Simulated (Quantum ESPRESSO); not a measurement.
# Short convergence ladders for Sb (R-3m, 2 atoms in the cell)

```
CELL_PARAMETERS angstrom
      3.97713    -2.16578     0.00000
      3.97713     2.16578     0.00000
      2.79774     0.00000     3.56101
ATOMIC_POSITIONS crystal
  Sb 0.23350 0.23350 0.23350
  Sb 0.76650 0.76650 0.76650
```

Base method: PBEsol, GBRV 1.5 ultrasoft (PBESOL) pseudopotentials (plane waves; Quantum ESPRESSO).

Base settings: ecutwfc = 40 Ry; ecutrho = 200 Ry; occupations = smearing; smearing = fermi-dirac; degauss = 0.0073499 Ry; potentials = {Sb: sb_pbesol_v1.4.uspp.F.UPF}; K_POINTS = automatic 6 6 6 0 0 0; conv_thr = 1e-09 Ry; mixing_beta = 0.3.

**Zone-centre phonons against the cutoff**

In this ladder: ph.x.tr2_ph = 1e-14; ph.x.fildyn = dyn.G; dynmat.x.fildyn = dyn.G; dynmat.x.asr = crystal. Moved along: ecutrho.

The mesh stays at the base's, so the ladder's end is converged at best in this setting alone.

Frequencies are those of the unrelaxed cell, without the LO-TO term of polar crystals.

Only quantities that move along the ladder and can be compared are tabulated.

| ecutwfc | highest zone-centre frequency (cm⁻¹) |
|---|---|
| 20 Ry | 110.1 |
| 28 Ry | 146.2 |
| 40 Ry | 146.2 |
| 60 Ry | 146.2 |

Coarsest ecutwfc that holds the highest zone-centre frequency within 5 cm⁻¹ of the last step, with all finer ones: 28 Ry; the step before is off by 36 cm⁻¹.

**Zone-centre phonons against the mesh**

In this ladder: ph.x.tr2_ph = 1e-14; ph.x.fildyn = dyn.G; dynmat.x.fildyn = dyn.G; dynmat.x.asr = crystal.

Frequencies are those of the unrelaxed cell, without the LO-TO term of polar crystals.

Only quantities that move along the ladder and can be compared are tabulated.

| K_POINTS | highest zone-centre frequency (cm⁻¹) |
|---|---|
| automatic 3 3 3 0 0 0 | 135.9 |
| automatic 5 5 5 0 0 0 | 140.6 |
| automatic 7 7 7 0 0 0 | 144.7 |
| automatic 9 9 9 0 0 0 | 144.9 |

Coarsest K_POINTS that holds the highest zone-centre frequency within 1 cm⁻¹ of the last step, with all finer ones: automatic 7 7 7 0 0 0; the step before is off by 4.3 cm⁻¹.

On the base run: the starting cell has typed, rounded lattice constants, without a prior relaxation at this level. Its lattice was rescaled by up to half a per cent.
